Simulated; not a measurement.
**By hand: energy of one form of MoN over another**

Consider the energy of one form of MoN over another. The value is E(A) − E(B), in meV per atom.

A: MoN (rock salt, Fm-3m), 2 atoms in the cell; this is a structure built by hand that this text hasn't matched to a measured one; metallic (partly filled levels) with PBE; spin state with PBE: run without spin.
```xyz
2
Lattice="0.0000 2.1683 2.1683 2.1683 0.0000 2.1683 2.1683 2.1683 0.0000" Properties=species:S:1:pos:R:3 pbc="T T T"
Mo     0.0000     0.0000     0.0000
N      2.1683     2.1683     2.1683
```

B: MoN (P6₃mc), 16 atoms in the cell; metallic (partly filled levels) with PBE; spin state with PBE: run without spin.
```yaml
crystal:
  lattice:
    - [0.00000, 0.00000, 5.66656]
    - [5.74455, 0.00000, 0.00000]
    - [-2.87228, 4.97493, 0.00000]
  atoms:
    - { symbol: N, position: [0.82569, 0.33333, 0.66667] }
    - { symbol: N, position: [0.32569, 0.66667, 0.33333] }
    - { symbol: Mo, position: [0.56199, 0.00000, 0.00000] }
    - { symbol: Mo, position: [0.06199, 0.00000, 0.00000] }
    - { symbol: Mo, position: [0.55411, 0.48829, 0.51171] }
    - { symbol: Mo, position: [0.05411, 0.97659, 0.48829] }
    - { symbol: Mo, position: [0.55411, 0.48829, 0.97659] }
    - { symbol: Mo, position: [0.05411, 0.51171, 0.48829] }
    - { symbol: Mo, position: [0.55411, 0.02341, 0.51171] }
    - { symbol: Mo, position: [0.05411, 0.51171, 0.02341] }
    - { symbol: N, position: [0.29937, 0.16656, 0.83344] }
    - { symbol: N, position: [0.79937, 0.33311, 0.16656] }
    - { symbol: N, position: [0.29937, 0.16656, 0.33311] }
    - { symbol: N, position: [0.79937, 0.83344, 0.16656] }
    - { symbol: N, position: [0.29937, 0.66689, 0.83344] }
    - { symbol: N, position: [0.79937, 0.83344, 0.66689] }
```

The program with PAW potentials; structures come from PBE relaxations, nuclei static, no net charge. The program runs with its default PAW set. A dispersion term (D3(BJ), or D4 for r2SCAN) was computed beside these levels and is taken off wherever the name lacks it. Space groups of crystals are read within 0.01 Å. The d electrons get no Hubbard U. No phonons were computed, so the higher form may be unstable once its symmetry is let go.

Total energies of the cells in eV, at zero smearing width. They compare only within one column; the weights balance every element.

```json
[
 {"cell": "A: MoN (rock salt)", "atoms": "2", "weight": "+8", "PBE": "-5340.03637"},
 {"cell": "B: MoN (P6₃mc)", "atoms": "16", "weight": "−1", "PBE": "-42726.66272"}
]
```

PBE: 8 × (-5340.03637) − (-42726.66272) = 6.372 eV; dividing by 16 atoms gives 398 meV/atom.

What follows from the PBE value: Against the thermal energy at 300 K, k_BT = 25.9 meV, the difference of 398.2 meV per atom is 15 k_BT. To turn the order at 1000 K, where k_BT = 86.2 meV, the higher one would need 4.6 k_B per atom more entropy.
